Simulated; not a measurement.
A periodic cell of ZnS (wurtzite, the less common polytype) whose third vector is tilted, so that it holds one planar fault; atoms relaxed along the normal.

```
CELL_PARAMETERS angstrom
      6.65981     0.00000     0.00000
      0.00000     7.38558     0.00000
      0.00000     3.44398    16.41432
ATOMIC_POSITIONS crystal
  Zn 0.00000 0.24030 0.06656
  S  0.33333 0.33821 0.05276
  Zn 0.33333 0.55087 0.94389
  S  0.00000 0.64606 0.93593
  Zn 0.50000 0.05087 0.94389
  S  0.83333 0.14606 0.93593
  Zn 0.83333 0.74030 0.06656
  S  0.50000 0.83821 0.05276
  Zn 0.00000 0.41874 0.26514
  S  0.33333 0.51994 0.24429
  Zn 0.33333 0.82667 0.17195
  S  0.00000 0.93257 0.14102
  Zn 0.50000 0.32667 0.17195
  S  0.83333 0.43257 0.14102
  Zn 0.83333 0.91874 0.26514
  S  0.50000 0.01994 0.24429
  Zn 0.00000 0.59752 0.46299
  S  0.33333 0.70024 0.43889
  Zn 0.33333 0.00717 0.36612
  S  0.00000 0.11106 0.33949
  Zn 0.50000 0.50717 0.36612
  S  0.83333 0.61106 0.33949
  Zn 0.83333 0.09752 0.46299
  S  0.50000 0.20024 0.43889
  Zn 0.00000 0.77627 0.66091
  S  0.33333 0.88045 0.63366
  Zn 0.33333 0.18738 0.56090
  S  0.00000 0.28994 0.53715
  Zn 0.50000 0.68738 0.56090
  S  0.83333 0.78994 0.53715
  Zn 0.83333 0.27627 0.66091
  S  0.50000 0.38045 0.63366
  Zn 0.00000 0.95408 0.86083
  S  0.33333 0.06105 0.82762
  Zn 0.33333 0.36799 0.75482
  S  0.00000 0.46867 0.73510
  Zn 0.50000 0.86799 0.75482
  S  0.83333 0.96867 0.73510
  Zn 0.83333 0.45408 0.86083
  S  0.50000 0.56105 0.82762
```

k-points: Γ-centred 4×4×2 mesh; occupations: Fermi-Dirac, 0.050 eV; spin polarisation not allowed. Spin-orbit coupling is left out.

**Question.** By how much is the crystal slipped, and what fault energy does the program with PBE give against the unslipped cell?

**Answer.** On the pyramidal II {11-22} plane the upper crystal moved by 2/18 of 1/3<11-23>, a shift of (0.00, 0.82) Å; the fault energy is 752 mJ/m² at the held height of the stack.
